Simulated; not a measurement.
The parent structure is BaTiO$_{3}$ (space group P4mm, No. 99).

```cif
data_BaO3Ti
_chemical_formula_sum 'Ti1 Ba1 O3'
_space_group_name_H-M_alt 'P4mm'
_space_group_IT_number 99
_space_group_name_Hall 'P 4 -2'
_cell_length_a 3.97219
_cell_length_b 3.97219
_cell_length_c 4.11302
_cell_angle_alpha 90.000
_cell_angle_beta 90.000
_cell_angle_gamma 90.000
loop_
_atom_site_label
_atom_site_type_symbol
_atom_site_symmetry_multiplicity
_atom_site_Wyckoff_symbol
_atom_site_fract_x
_atom_site_fract_y
_atom_site_fract_z
_atom_site_occupancy
Ti1 Ti 1 b 0.50000 0.50000 0.45235 1
Ba1 Ba 1 a 0.00000 0.00000 0.93424 1
O1 O 1 b 0.50000 0.50000 0.89516 1
O2 O 2 c 0.00000 0.50000 0.41213 1
```

The values are results of r2SCAN (PAW, scalar-relativistic without spin-orbit coupling), not measurements.

For the base:

The gap between the host's bands is 2.23 eV and the gap character comes out as indirect, A → Γ.

It is then changed as follows: hole doping at 1.0×10^22 cm⁻³ (0.649 per cell), with a uniform compensating background at fixed cell and a 300 K Fermi–Dirac width.

**Question.** What happens to the gap between the host's bands, largest internal atomic displacement, Fermi level from band edge and gap character?

**Answer.** The gap between the host's bands rises by 0.33 eV, from 2.23 eV to 2.56 eV; the largest internal atomic displacement is 0.015 Å; the Fermi level relative to the doped band's edge (positive inside the band; to 0.05 eV) is +0.35 eV; the gap character is still indirect, A → Γ.

Charged cell with a jellium background: band edges are those of the host's band count, energies are not comparable with the neutral cell, and many-body gap narrowing is missing. Whether these cells are dynamically stable was not tested. All final runs are without spin polarisation.
